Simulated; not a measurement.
A computed series for HfO2: thickness series

The parent structure is HfO2 in the fluorite structure (space group Fm-3m, No. 225).

```
HfO2
1.0
    0.00000     2.54906     2.54906
    2.54906     0.00000     2.54906
    2.54906     2.54906     0.00000
Hf O
1 2
Cartesian
  0.00000   0.00000   0.00000
  1.27453   1.27453   1.27453
  3.82359   3.82359   3.82359
```

Cartesian axes are those of the cell as printed.

Free-standing slabs (3 atom(s) a layer) normal to [111] with 15 Å of vacuum; in-plane cell held at bulk.

Calculations: unnamed code, PBE, PAW, cutoff 420 eV, spin-orbit coupling left out, earlier PAW set.

| variant | change of the spacing d23 from its bulk value of 0.736 Å | band gap | gap character | change of the spacing d12 from its bulk value of 0.736 Å |
|---|---|---|---|---|
| base | – | 3.75 eV | – | – |
| 1 layer | – | (withheld) | (withheld) | (withheld) |
| 2 layers | +1.1 % | 4.38 eV | indirect, k = (0, 0.364, 0) in the run's primitive reciprocal basis → Γ | +6.5 % |
| 3 layers | -0.4 % | 4.12 eV | direct at M | +7.5 % |
| 4 layers | 0.0 % | 4.02 eV | direct at M | +7.3 % |
| 5 layers | 0.0 % | 3.94 eV | direct at M | +7.4 % |
| 6 layers | -0.1 % | 3.89 eV | direct at M | +7.4 % |

Problem. Complete the table.

Solution. 
- 1 layer, band gap: 3.55 eV
- 1 layer, gap character: indirect, K–Γ (40 % along) → K
- 1 layer, change of the spacing d12 from its bulk value of 0.736 Å: +9.9 %

With Hf present, leaving out spin-orbit coupling can change the band edges. Whether these cells are dynamically stable was not tested. This is not the structure that HfO2 has at room temperature and ambient pressure. k-point labels follow each cell's own Brillouin zone.
